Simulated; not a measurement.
Start of a relaxation of Pb(S,Se,Te) alloy cell Pb16S5Se4Te7 (rock salt start), prepared with a machine-learned potential:

```xyz
32
Lattice="-6.3090 6.3064 6.3080 6.3090 -6.3064 6.3080 6.3076 6.3050 -6.3080" Properties=species:S:1:pos:R:3 pbc="T T T"
Pb     6.1821     3.0220    -3.1540
Pb     6.3902    -0.1778    -0.1164
Pb     6.4227    -3.3378     3.1540
Pb     3.1558     6.1914    -3.1540
Pb    -0.0779     0.1756    -0.1718
Pb     2.9684     3.2341    -0.1110
Pb     3.1511     0.0020     3.1540
Pb     6.3133     3.3651     3.1540
Pb     3.3451    -3.2403     6.3112
Pb     0.0811     6.1286     0.1164
Pb    -0.0002     3.2727     3.1540
Pb     3.2118     6.3052     3.1540
Pb    -0.0779     0.1755     6.4798
Pb     2.9683     3.2341     6.4190
Pb    -3.2117     6.4151     3.1540
Pb    -2.9639     3.0661     6.3049
Se     3.1464     0.0106     6.3508
Te    -3.1322     3.1790     3.1540
S      3.1614     6.3003     0.0214
S      0.0075     3.1443     6.3407
Te     3.1292     3.1911     3.1540
S     -0.0090     0.0428     9.4621
Te    -0.0152     9.4664     0.0029
Se     3.1464     0.0106    -0.0428
Se     0.0002     6.2846     3.1540
Te     3.2125    -3.1944     3.1540
S      9.4704    -0.0061    -0.0214
S      0.0075     3.1443    -0.0326
Se     3.1031     3.1342    -3.1540
Te    -0.0242     0.0317     3.1540
Te     6.2938     3.1599    -0.0029
Te     6.3348    -0.0707     3.1540
```

All values below come from PBE (plane waves to 420 eV, PAW). Scalar-relativistic, without spin–orbit coupling. Its k-point mesh 3×3×3, Fermi–Dirac width 0.01 eV.

Held fixed: nothing of the cell; free forces relaxed under 0.03 eV/Å.

Problem. What does it relax into, and how much energy is released?

Solution. The energy falls by 0.188 eV, and the end has space group Cm, which the start had and the run cannot lower.

```xyz
32
Lattice="-6.3275 6.3168 6.3326 6.3275 -6.3168 6.3326 6.3194 6.3087 -6.3326" Properties=species:S:1:pos:R:3 pbc="T T T"
Pb     6.2163     3.0500    -3.1663
Pb     6.3847    -0.1307    -0.0725
Pb     6.3785    -3.2508     3.1663
Pb     3.1562     6.2282    -3.1663
Pb    -0.0465     0.1189    -0.1206
Pb     3.0378     3.2020    -0.0728
Pb     3.1612    -0.0003     3.1663
Pb     6.3208     3.3547     3.1663
Pb     3.3075    -3.2313     6.3318
Pb     0.0571     6.1861     0.0725
Pb    -0.0028     3.2209     3.1663
Pb     3.2028     6.3130     3.1663
Pb    -0.0465     0.1189     6.4532
Pb     3.0378     3.2020     6.4054
Pb    -3.2098     6.3847     3.1663
Pb    -3.0200     3.0855     6.3333
Se     3.1586     0.0026     6.3578
Te    -3.1663     3.1540     3.1663
S      3.1659     6.3023     0.0228
S      0.0062     3.1482     6.3506
Te     3.1561     3.1562     3.1663
S     -0.0129     0.0457     9.4989
Te    -0.0029     9.4665    -0.0011
Se     3.1586     0.0026    -0.0252
Se     0.0006     6.2938     3.1663
Te     3.1512    -3.1602     3.1663
S      9.4934    -0.0146    -0.0228
S      0.0062     3.1482    -0.0180
Se     3.1349     3.1508    -3.1663
Te    -0.0038    -0.0013     3.1663
Te     6.3246     3.1497     0.0011
Te     6.3278     0.0079     3.1663
```
